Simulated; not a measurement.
A set of related cells and their work function (top / bottom face where they differ).

Cell A: a stack of composition Fe7Ag built on Fe (bcc, Im-3m) (100), with 7 atoms on that crystal's sites, 8 atoms, square cell of 2.83 Å (8.0 Å²), symmetry P4mm, 10.5 Å thick under 16 Å of vacuum, in-plane vectors held at the crystal's, which may strain the added film; planes from bottom to top: Fe × 7 | Ag; spin state with PBE: parallel moments, net moment 17.1 μB a cell, k-point mesh 16×16×1.
```yaml
crystal:
  lattice:
    - [2.83184, 0.00000, 0.00000]
    - [0.00000, 2.83184, 0.00000]
    - [0.00000, 0.00000, 26.27159]
  atoms:
    - { symbol: Fe, position: [0.00000, 0.00000, 0.30331] }
    - { symbol: Fe, position: [0.50000, 0.50000, 0.35608] }
    - { symbol: Fe, position: [0.00000, 0.00000, 0.41153] }
    - { symbol: Fe, position: [0.50000, 0.50000, 0.46530] }
    - { symbol: Fe, position: [0.00000, 0.00000, 0.51937] }
    - { symbol: Fe, position: [0.50000, 0.50000, 0.57365] }
    - { symbol: Fe, position: [0.00000, 0.00000, 0.62827] }
    - { symbol: Ag, position: [0.50000, 0.50000, 0.70136] }
```

Cell B: a stack of composition Fe7Ag2 built on Fe (bcc, Im-3m) (100), with 7 atoms on that crystal's sites, 9 atoms, square cell of 2.83 Å (8.0 Å²), symmetry P4mm, 12.6 Å thick under 16 Å of vacuum, in-plane vectors held at the crystal's, which may strain the added film; planes from bottom to top: Fe × 7 | Ag × 2; spin state with PBE: parallel moments, net moment 17.1 μB a cell, k-point mesh 16×16×1.
```yaml
crystal:
  lattice:
    - [2.83184, 0.00000, 0.00000]
    - [0.00000, 2.83184, 0.00000]
    - [0.00000, 0.00000, 28.28447]
  atoms:
    - { symbol: Fe, position: [0.00000, 0.00000, 0.28049] }
    - { symbol: Fe, position: [0.50000, 0.50000, 0.32950] }
    - { symbol: Fe, position: [0.00000, 0.00000, 0.38090] }
    - { symbol: Fe, position: [0.50000, 0.50000, 0.43089] }
    - { symbol: Fe, position: [0.00000, 0.00000, 0.48102] }
    - { symbol: Fe, position: [0.50000, 0.50000, 0.53173] }
    - { symbol: Fe, position: [0.00000, 0.00000, 0.58202] }
    - { symbol: Ag, position: [0.50000, 0.50000, 0.65095] }
    - { symbol: Ag, position: [0.00000, 0.00000, 0.72679] }
```

Cell C: a stack of composition Fe7Ag3 built on Fe (bcc, Im-3m) (100), with 7 atoms on that crystal's sites, 10 atoms, square cell of 2.83 Å (8.0 Å²), symmetry P4mm, 14.8 Å thick under 16 Å of vacuum, in-plane vectors held at the crystal's, which may strain the added film; planes from bottom to top: Fe × 7 | Ag × 3; spin state with PBE: parallel moments, net moment 17.1 μB a cell, k-point mesh 16×16×1.
```
CELL_PARAMETERS angstrom
      2.83184     0.00000     0.00000
      0.00000     2.83184     0.00000
      0.00000     0.00000    30.29734
ATOMIC_POSITIONS crystal
  Fe 0.00000 0.00000 0.26033
  Fe 0.50000 0.50000 0.30609
  Fe 0.00000 0.00000 0.35407
  Fe 0.50000 0.50000 0.40073
  Fe 0.00000 0.00000 0.44752
  Fe 0.50000 0.50000 0.49488
  Fe 0.00000 0.00000 0.54189
  Ag 0.50000 0.50000 0.60608
  Ag 0.00000 0.00000 0.67798
  Ag 0.50000 0.50000 0.74872
```

Cell D: a stack of composition Fe7Ag4 built on Fe (bcc, Im-3m) (100), with 7 atoms on that crystal's sites, 11 atoms, square cell of 2.83 Å (8.0 Å²), symmetry P4mm, 17.0 Å thick under 15 Å of vacuum, in-plane vectors held at the crystal's, which may strain the added film; planes from bottom to top: Fe × 7 | Ag × 4; spin state with PBE: parallel moments, net moment 17.1 μB a cell, k-point mesh 16×16×1.
```
Ag4Fe7
1.0
    2.83184     0.00000     0.00000
    0.00000     2.83184     0.00000
    0.00000     0.00000    32.31022
Fe Ag
7 4
Direct
  0.00000   0.00000   0.24259
  0.50000   0.50000   0.28547
  0.00000   0.00000   0.33046
  0.50000   0.50000   0.37421
  0.00000   0.00000   0.41808
  0.50000   0.50000   0.46246
  0.00000   0.00000   0.50644
  0.50000   0.50000   0.56659
  0.00000   0.00000   0.63407
  0.50000   0.50000   0.70136
  0.00000   0.00000   0.76756
```

Cell E: a stack of composition Fe7Ag5 built on Fe (bcc, Im-3m) (100), with 7 atoms on that crystal's sites, 12 atoms, square cell of 2.83 Å (8.0 Å²), symmetry P4mm, 19.1 Å thick under 15 Å of vacuum, in-plane vectors held at the crystal's, which may strain the added film; planes from bottom to top: Fe × 7 | Ag × 5; spin state with PBE: parallel moments, net moment 17.1 μB a cell, k-point mesh 16×16×1.
```yaml
crystal:
  lattice:
    - [2.83184, 0.00000, 0.00000]
    - [0.00000, 2.83184, 0.00000]
    - [0.00000, 0.00000, 34.32310]
  atoms:
    - { symbol: Fe, position: [0.00000, 0.00000, 0.22675] }
    - { symbol: Fe, position: [0.50000, 0.50000, 0.26713] }
    - { symbol: Fe, position: [0.00000, 0.00000, 0.30949] }
    - { symbol: Fe, position: [0.50000, 0.50000, 0.35065] }
    - { symbol: Fe, position: [0.00000, 0.00000, 0.39199] }
    - { symbol: Fe, position: [0.50000, 0.50000, 0.43375] }
    - { symbol: Fe, position: [0.00000, 0.00000, 0.47524] }
    - { symbol: Ag, position: [0.50000, 0.50000, 0.53168] }
    - { symbol: Ag, position: [0.00000, 0.00000, 0.59508] }
    - { symbol: Ag, position: [0.50000, 0.50000, 0.65848] }
    - { symbol: Ag, position: [0.00000, 0.00000, 0.72174] }
    - { symbol: Ag, position: [0.50000, 0.50000, 0.78405] }
```

All numbers come from an electronic-structure code, plane waves with PAW, the program's default PAW set, cutoff 420 eV. The structures are at rest with PBE, within the held lattices. Neutral cells; Fermi-Dirac smearing of at most 0.10 eV in the solids, energies taken to zero width. The structures are the rest points that the relaxations reached, not proven lowest. Spin states are those reached from the starting moments, not proven ground states. Values are for these cell sizes. Spin-orbit coupling is left out. A dispersion term ran beside these levels; it doesn't touch the electrons. Vacuum level less Fermi level; the slabs are metallic.

### Question
What does PBE give for the work function (top / bottom face where they differ) of each cell (eV)?

### Answer
| system | PBE |
|---|---|
| A | 4.31 / 3.91 |
| B | 4.32 / 3.91 |
| C | 4.36 / 3.90 |
| D | 4.32 / 3.90 |
| E | 4.30 / 3.90 |

With PBE the top face's value is lowest for E and highest for C.
